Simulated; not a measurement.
What x(Pt) = 0.5, 4 atoms, P3m1 does to SiC

The parent structure is SiC in the wurtzite structure (space group P6_3mc, No. 186; a = 3.0759 Å, c = 5.0477 Å).

The other end (x = 1) is PtC in the wurtzite structure (space group P6_3mc, No. 186; a hypothetical phase, not in the database extracts checked): 12.72 Å³/atom, gap zero; this end may not be an ambient phase.

Modification: a fraction x = 0.5 of the Si sites is given to Pt, ordered in a cell of 4 atoms (starting symmetry P3m1) and fully relaxed.

The values are results of PBEsol (PAW, scalar-relativistic without spin-orbit coupling), not measurements. Γ-centred 18×18×8 mesh, Fermi–Dirac width 0.05 eV, for the changed cell.

The volume per atom goes up by 1.04 Å³ (10.34 Å³ → 11.38 Å³) and the density rises by 5.80 g/cm³, from 3.22 g/cm³ to 9.02 g/cm³. The shortest interatomic distance falls by 0.039 Å to 1.844 Å and the band gap goes from 2.12 eV to zero. The mixing energy comes out as +0.10 eV/atom (to 0.01 eV only: unlike meshes or grids) (against an end that may be hypothetical).

Final structure:

```yaml
crystal:
  lattice:
    - [3.04656, 0.00000, 0.00000]
    - [-1.52328, 2.63840, 0.00000]
    - [0.00000, 0.00000, 5.66302]
  atoms:
    - { symbol: Si, position: [0.33333, 0.66667, 0.99731] }
    - { symbol: Pt, position: [0.66667, 0.33333, 0.51782] }
    - { symbol: C, position: [0.33333, 0.66667, 0.33507] }
    - { symbol: C, position: [0.66667, 0.33333, 0.89940] }
```

These are small ordered cells, not random alloys; other orderings at the same x differ. Stability against distortions was not tested. All final runs are without spin polarisation.
